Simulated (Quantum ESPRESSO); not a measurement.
# One base run on SiO2 (P3_221, 9 atoms in the cell) and variants with one or two settings moved

```yaml
crystal:
  lattice:
    - [4.85412, 0.00000, 0.00000]
    - [-2.42706, 4.20379, 0.00000]
    - [0.00000, 0.00000, 5.36265]
  atoms:
    - { symbol: Si, position: [0.00000, 0.46880, 0.33333] }
    - { symbol: Si, position: [0.53120, 0.53120, 0.00000] }
    - { symbol: Si, position: [0.46880, 0.00000, 0.66667] }
    - { symbol: O, position: [0.14454, 0.73144, 0.54782] }
    - { symbol: O, position: [0.26856, 0.41310, 0.21449] }
    - { symbol: O, position: [0.58690, 0.85546, 0.88115] }
    - { symbol: O, position: [0.73144, 0.14454, 0.45218] }
    - { symbol: O, position: [0.41310, 0.26856, 0.78551] }
    - { symbol: O, position: [0.85546, 0.58690, 0.11885] }
```

Base run A: PBE, GBRV 1.5 ultrasoft (PBE) pseudopotentials (Quantum ESPRESSO), self-consistent single point.

Its settings: ecutwfc = 40 Ry; ecutrho = 200 Ry; occupations = fixed; potentials = {Si: si_pbe_v1.uspp.F.UPF, O: o_pbe_v1.2.uspp.F.UPF}; K_POINTS = automatic 8 8 6 0 0 0; nbnd = 32; conv_thr = 1e-10 Ry.

The starting cell comes from a database of computed structures (which also holds hypothetical and non-ambient phases and stackings), without a prior relaxation at this level. Its lattice was rescaled by a random factor within 2.5 % of one. In the base run, with a pressure of about 14 GPa the cell is away from its equilibrium volume at this level.

ΔF is the free energy per atom less that of run A. A dash stands where there is no value to compare (another energy zero or no entropy term, no result, no spin, no clean gap, or a mesh too coarse for one). Absolute energies have different zeros for different potentials, functionals, Hubbard and dispersion terms and are not compared across them.

Run A gave: pressure (GPa) 14.36; largest force (eV/Å) 0.766; gap on the mesh (eV) 6.260; k-points 50.

Runs:
- B: ecutwfc: 40 Ry → 70 Ry; ecutrho: 200 Ry → 350 Ry
- C: pseudopotentials: {Si: si_pbe_v1.uspp.F.UPF, O: o_pbe_v1.2.uspp.F.UPF} → {Si: si_pbesol_v1.uspp.F.UPF, O: o_pbesol_v1.2.uspp.F.UPF} [PBEsol]
- D: lattice scaled by 1.03
- E: ecutrho: 200 Ry → 480 Ry
- F: nosym: default → true
- G: conv_thr: 1e-10 Ry → 1e-07 Ry
- H: input_dft: default → vdw-df-cx [vdW-DF-cx]

### Question
What does run D change against A?

### Answer
The free energy falls by 33.7 meV/atom, the pressure goes from 14.36 to -3.53 GPa, the largest force goes from 0.766 to 0.235 eV/Å and the gap on the mesh goes from 6.260 to 5.591 eV.

### Question
What does run C change against A?

### Answer
The pressure goes from 14.36 to 11.43 GPa, the largest force goes from 0.766 to 0.673 eV/Å and the gap on the mesh goes from 6.260 to 6.122 eV.

### Question
What does run B change against A?

### Answer
The free energy falls by 7.8 meV/atom, the pressure moves little (14.36 to 14.35 GPa), the largest force moves little (0.766 to 0.763 eV/Å) and the gap on the mesh hardly changes (6.260 to 6.261 eV).

| run | ΔF (meV/atom) | pressure (GPa) | largest force (eV/Å) | gap on the mesh (eV) | k-points |
|---|---|---|---|---|---|
| A | 0.00 | 14.36 | 0.766 | 6.260 | 50 |
| B | -7.8 | 14.35 | 0.763 | 6.261 | 50 |
| C | – | 11.43 | 0.673 | 6.122 | 50 |
| D | -33.7 | -3.53 | 0.235 | 5.591 | 50 |
| E | -0.15 | 14.36 | 0.766 | 6.260 | 50 |
| F | 0.00 | 14.36 | 0.766 | 6.260 | 196 |
| G | 0.00 | 14.35 | 0.766 | 6.260 | 50 |
| H | – | 12.69 | 0.824 | 6.273 | 50 |
